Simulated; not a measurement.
## Response to strain in CdSe

Consider CdSe in the zinc blende structure (space group F-43m, No. 216; a = 6.082 Å). Axes: x, y, z lie along the cube axes.

Strains are applied to the cell and any free atomic positions relax; under biaxial strain the out-of-plane vector relaxes too.

Calculations: PBEsol (plane waves to 420 eV, PAW, no spin-orbit coupling).

Candidates:
(a) biaxial strain +0.42 %, plane normal [111], relaxed out of plane
(b) biaxial strain +2.50 %, plane normal [111], relaxed out of plane
(c) biaxial strain −1.25 %, plane normal [111], relaxed out of plane
(d) biaxial strain −2.08 %, plane normal [111], relaxed out of plane

Notes on the quantities. energy relative to the base: free energy F.

### Question
Order them by energy relative to the base, highest first.

### Answer
(b) biaxial strain +2.50 %, plane normal [111], relaxed out of plane (+9.2 meV/atom), (d) biaxial strain −2.08 %, plane normal [111], relaxed out of plane (+6.6 meV/atom), (c) biaxial strain −1.25 %, plane normal [111], relaxed out of plane (+2.4 meV/atom), (a) biaxial strain +0.42 %, plane normal [111], relaxed out of plane (+0.3 meV/atom)

Stability against distortions was not tested.

The program is an electronic-structure code.
